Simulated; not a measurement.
AlSb under load (space group R3m), PBEsol with spin-orbit coupling, rigid bands. Condition of this run: uniaxial stress along [111] of 2 GPa (compression positive) (the target of the relaxation). Band gap 0.77 eV, N_c = 4.52e19 cm⁻³ and N_v = 3.93e18 cm⁻³ at 300 K, conductivity masses of 0.331 mₑ (electrons) and 0.260 mₑ (holes). Take k_BT = 0.02585 eV.

A film of it is 3 nm thick. Estimate the confinement energies in an infinite well.

ħ²π²/(2m t²) = 0.376 eV·nm²/(m/mₑ × t²) gives 126 meV for electrons and 161 meV for holes, so the gap would widen to about 1.06 eV. Finite barriers and nonparabolic bands lower this, and with several valleys or bands the heaviest mass along the normal sets the lowest level, not this average.

What thermal injection velocity √(2k_BT/πm) limits a ballistic channel?

9.35e6 cm/s for electrons and 1.06e7 cm/s for holes, a ratio of √(m_h/m_e) = 0.886, for dilute carriers.

Find the intrinsic carrier density and the intrinsic Fermi level.

n_i = √(N_c N_v) exp(−E_g/2k_BT) = 1.33e19 × exp(−14.89) = 4.5e12 cm⁻³. The level lies (k_BT/2) ln(N_v/N_c) = -32 meV from mid-gap (positive towards the conduction band). Each 0.1 eV added to the gap lowers n_i by a factor of 6.9.

Rigid bands with the computed gap; masses take one relaxation time for all states.
